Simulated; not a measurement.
zinc blende CdTe, (001) cell, strained to CdSe (held in plane at the lattice of CdSe): strain -6.36 and -6.36 % in plane, +7.93 % along the normal after relaxing.

```
CELL_PARAMETERS angstrom
      4.38166     0.00000     0.00000
      0.00000     4.38166     0.00000
      0.00000     0.00000     7.14242
ATOMIC_POSITIONS crystal
  Cd 0.00000 0.00000 0.00000
  Te 0.50000 0.00000 0.25000
  Cd 0.50000 0.50000 0.50000
  Te 0.00000 0.50000 0.75000
```

Values marked by level come from PBE (plane waves to 420 eV, PAW); r2SCAN (plane waves to 500 eV, PAW); PBE with spin-orbit coupling (plane waves to 420 eV, PAW); HSE06 (plane waves to 420 eV, PAW); HSE06 with spin-orbit coupling (plane waves to 420 eV, PAW). Geometries and values that name no level are of the first. Values not marked SOC have no spin–orbit coupling. Its k-point mesh 7×7×5, Fermi–Dirac width 0.01 eV. HSE06 ran on meshes of its own (5×5×3, 4×4×3); its edges and gaps are taken over the mesh and over extra points off it, mostly where PBE has its edges.

All levels ran on one geometry.

| level | mesh | gap (eV) | valence edge over the mean potential (eV) | conduction edge (eV) |
|---|---|---|---|---|
| PBE | 7×7×5 | 0.47 | 0.36 | 0.83 |
| r2SCAN | 7×7×5 | 0.97 | 0.12 | 1.09 |
| HSE06 | 5×5×3 | ? | ? | ? |
| PBE+SOC | 7×7×5 | 0.20 | 0.64 | 0.84 |
| HSE06+SOC | 4×4×3 | ? | ? | ? |

Task: What belongs in the gaps?

Result: 
- HSE06, gap (eV): 1.31
- HSE06, valence edge over the mean potential (eV): -0.11
- HSE06, conduction edge (eV): 1.20
- HSE06+SOC, gap (eV): 1.01
- HSE06+SOC, valence edge over the mean potential (eV): 0.20
- HSE06+SOC, conduction edge (eV): 1.21
